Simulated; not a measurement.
Consider the surface energy of the Au(111) slab, the mean of its two faces. Reaction: 10 Au (fcc) → cell A.

Cell A: a slab of Au (fcc, Fm-3m) cut along (111), 10 atoms, hexagonal cell of 2.94 Å (7.5 Å²), symmetry P-3m1 within 0.02 Å, 21.6 Å thick under 16 Å of vacuum, in-plane vectors held at the crystal's; planes from bottom to top: Au × 10; all atoms within 0.5 Å of the crystal's sites, in a cell too small to show a reconstruction; spin state with PBE: run without spin, k-point mesh 18×18×1.
```
Au
1.0
    2.94026     0.00000     0.00000
   -1.47013     2.54634     0.00000
    0.00000     0.00000    37.60847
Au
10
Cartesian
  0.00000   0.00000   8.01002
  0.00000   1.69756  10.43379
  1.47013   0.84878  12.82023
  0.00000   0.00000  15.20994
  0.00000   1.69756  17.60712
  1.47013   0.84878  20.00135
  0.00000   0.00000  22.39854
  0.00000   1.69756  24.78825
  1.47013   0.84878  27.17469
  0.00000   0.00000  29.59846
```

Reference: Au (fcc, Fm-3m), 1 atom in the cell, the relaxed perfect crystal repeated, atoms not moved again, k-point mesh 18×18×19 on the run's own vectors.

Plane-wave PAW calculations with the program, its PAW set soft_1, cutoff 420 eV, 500 eV for r2SCAN. The structures are at rest with PBE, within the held lattices; other levels are single points on them. Neutral cells; Fermi-Dirac smearing of at most 0.10 eV in the solids, energies taken to zero width. The lattices are those relaxed with PBE, so at other levels the solids can be strained, which adds to the spread. A dispersion term (D3(BJ), or D4 for r2SCAN) was computed beside these levels and is taken off wherever the name lacks it. No zero-point or thermal terms. The structures are the rest points that the relaxations reached, not proven lowest. The runs are scalar-relativistic, without spin-orbit coupling. Values are for these cell sizes.

**Question.** Predict the value from r2SCAN.

**Answer.** 0.91 J/m², for 10 Au (fcc) → cell A.

**Question.** List the value at the remaining levels and say how far they part.

**Answer.** 
```json
[
 {"Method": "PBE+D3(BJ)", "value (J/m²)": "1.37", "less r2SCAN": "0.46"},
 {"Method": "r2SCAN+D4", "value (J/m²)": "1.15", "less r2SCAN": "0.24"}
]
```

The levels shown span 0.46 J/m², from r2SCAN (0.91) to PBE+D3(BJ) (1.37).
